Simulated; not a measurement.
# Short convergence ladders for MgH2 (P4_2/mnm, 6 atoms in the cell)

```
CELL_PARAMETERS angstrom
      4.53356     0.00000     0.00000
      0.00000     4.53356     0.00000
      0.00000     0.00000     3.02906
ATOMIC_POSITIONS crystal
  Mg 0.00000 0.00000 0.00000
  Mg 0.50000 0.50000 0.50000
  H  0.30400 0.30400 0.00000
  H  0.80400 0.19600 0.50000
  H  0.19600 0.80400 0.50000
  H  0.69600 0.69600 0.00000
```

Base method: PBE (plane waves, PAW).

Base settings: basis.ecutwfc = 420 eV; kpoints.mp_grid.grid = 6 6 8; hamiltonian.xc = pbe; hamiltonian.pseudopotentials = {kind: paw} (the program's default PAW files); scf.occupations.method = fermi_dirac; scf.occupations.width = 0.01 eV.

The count of work is k-points × plane waves × bands × iterations; it is no time. Core times come from one kind of shared machine, to one figure; runs under 30 s give none.

**Zone-centre phonons against the cutoff**

In this ladder: scf.occupations.method = fixed; scf.occupations.width = default; phonons.method = dfpt; phonons.dielectric = true; phonons.rigid_motions = translations.

The mesh stays at the base's, so the ladder's end is converged at best in this setting alone.

Frequencies are those of the unrelaxed cell, without the LO-TO term of polar crystals.

Only quantities that move along the ladder and can be compared are tabulated.

ε∞ and Born charges come from denser meshes that the program picks itself.

```csv
basis.ecutwfc,highest zone-centre frequency (cm⁻¹),lowest optical frequency (cm⁻¹),mean ε∞
210 eV,1441.7,179.3,3.993
250 eV,1443.5,177.1,3.981
295 eV,1451.9,180.7,3.972
355 eV,1450.1,180.1,3.968
420 eV,1448.0,180.0,3.966
505 eV,1447.9,180.0,3.965
630 eV,1447.8,180.0,3.965
```

Coarsest basis.ecutwfc that holds the mean ε∞ within 0.02 of the last step, with all finer ones: 250 eV; the step before is off by 0.028.

Coarsest basis.ecutwfc that holds the highest zone-centre frequency within 1 cm⁻¹ of the last step, with all finer ones: 420 eV; the step before is off by 2.3 cm⁻¹.

Coarsest basis.ecutwfc that holds the lowest optical frequency within 2 cm⁻¹ of the last step, with all finer ones: 295 eV; the step before is off by 2.9 cm⁻¹.

**Zone-centre phonons against the mesh**

In this ladder: scf.occupations.method = fixed; scf.occupations.width = default; phonons.method = dfpt; phonons.dielectric = true; phonons.rigid_motions = translations.

Frequencies are those of the unrelaxed cell, without the LO-TO term of polar crystals.

Only quantities that move along the ladder and can be compared are tabulated.

```tsv
kpoints.mp_grid.grid	highest zone-centre frequency (cm⁻¹)	lowest optical frequency (cm⁻¹)	core time / last (rough)
2 2 3	1450.5	182.5	–
3 3 4	1448.9	180.1	–
3 3 5	1447.6	180.2	0.06
4 4 6	1447.9	180.1	0.06
5 5 7	1448.1	180.1	0.1
7 7 10	1448.1	180.0	0.3
9 9 13	1448.1	180.0	0.4
11 11 16	1448.0	180.0	1
```

Coarsest kpoints.mp_grid.grid that holds the highest zone-centre frequency within 2 cm⁻¹ of the last step, with all finer ones: 3 3 4; the step before is off by 2.4 cm⁻¹.

Coarsest kpoints.mp_grid.grid that holds the lowest optical frequency within 1 cm⁻¹ of the last step, with all finer ones: 3 3 4; the step before is off by 2.5 cm⁻¹.

**The size of the supercell around a displaced atom**

On MgH₂ (P4_2/mnm, 12 atoms in the cell), and larger cells.

Steps: 2 x 1 x 1 supercell, one H atom moved by 0.02 angstrom along z; 2 x 2 x 1 supercell, one H atom moved by 0.02 angstrom along z; then 2 x 2 x 2, 3 x 2 x 2 and 3 x 3 x 2, with the mesh thinned in proportion. The last three are all two cells thick along z, the direction of the displacement, so their agreement shows convergence across x and y only, not along z.

Only quantities that move along the ladder and can be compared are tabulated.

```csv
atoms,largest change of a force by the displacement (eV/Å),count of work / last,core time / last (rough)
12,0.0663,0.10,–
24,0.0662,0.14,–
48,0.0766,0.31,0.2
72,0.0766,0.69,0.7
108,0.0766,1.0,1
```

Smallest size that holds the largest change of a force by the displacement within 0.0005 eV/Å of the last step, with all finer ones: 48, at 0.31 of the last step's count of work and about 0.2 of the last step's time; the step before is off by 0.010 eV/Å.

On the base run: the starting cell has typed, rounded lattice constants, without a prior relaxation at this level. Its lattice was rescaled by up to half a per cent.

Left out of this page: 1 run of the series stopped by limits of time or memory.

Keys are those of the program.
